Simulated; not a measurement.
The (100) surface of germanium (in the relaxation the top face's two H atoms came to differ in height by 0.6 Å), 1 pair of surface atoms bonded, Sb on one of 2 atoms under the surface, H on every dangling bond (bottom of the slab: surface atoms paired as on the top, but without Sb, H on every dangling bond, free)

These are PBE (plane waves to 420 eV, PAW) values and carry that method's errors.

Slab: 24 atoms, 16.0 Å thick at the start with caps and adatoms; k 4x7x1, smearing 0.025 eV, dipole-corrected; 4 atoms held, the rest relaxed; symmetry of the start imposed; spin-polarised, no spin-orbit, no U. The slab shows no gap on its mesh. The starting moment vanished. In PBE it is, or lies within 0.01 eV a 1x1 cell of, the lowest of the 2 structures of its composition computed so far; larger cells were not tried.

- work function of the top face: 3.89 eV
- energy released by relaxation: 1.13 eV
- cost: very roughly 80 core-minutes
